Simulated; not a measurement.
The reference is RbCl in the rock salt structure (space group Fm-3m, No. 225).

```yaml
crystal:
  lattice:
    - [0.00000, 3.30692, 3.30692]
    - [3.30692, 0.00000, 3.30692]
    - [3.30692, 3.30692, 0.00000]
  atoms:
    - { symbol: Cl, position: [0.00000, 0.00000, 0.00000] }
    - { symbol: Rb, position: [0.50000, 0.50000, 0.50000] }
```

Cartesian axes are those of the cell as printed.

The values are results of an electronic-structure code, r2SCAN, PAW, cutoff 500 eV, no spin-orbit coupling, not measurements.

The change: an isotropic linear strain of −0.58 %; the atoms relax in the strained cell.

Problem. Predict the stress tensor and what it implies for the stiffness.

Solution. Stress of the strained cell less that of the base (GPa, compression positive):
```
   0.31    0.00    0.00
   0.00    0.31    0.00
   0.00    0.00    0.31
```

Then B = −ΔP/(ΔV/V₀) with ΔV/V₀ = -0.0173 gives secant stiffness values (nonlinear terms included at this strain): B ≈ 18 GPa.

Stability against distortions was not tested.
